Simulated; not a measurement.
Data:

```xyz
4
Lattice="4.3353 0.0000 0.0000 0.0000 4.4365 0.0000 0.0000 0.0000 19.0225" Properties=species:S:1:pos:R:3 pbc="T T T"
Sn     3.2514     4.0185    10.8823
Sn     1.0838     1.8003     8.1402
Se     1.0838     2.0799    10.8469
Se     3.2514    -0.1383     8.1756
```

Level of theory: PBE, rigid bands (plane waves, PAW, scalar-relativistic). Condition of this run: biaxial strain +1 %. Geometry: cell and atoms relaxed with PBE, then loaded as said.

Problem. Predict the electron conductivity mass (n e² τ/σ) at 300 K and low doping, by direction if it differs.

Solution. 0.21 (x), 0.143 (y) mₑ.

Problem. And the band gap?

Solution. 1.03 eV at this level; semilocal functionals usually fall short of the measured gap.

Rigid bands, one relaxation time for all states, no polarons. Spin-orbit coupling is left out; it can split and shift the band edges, and so change the masses and the gap.
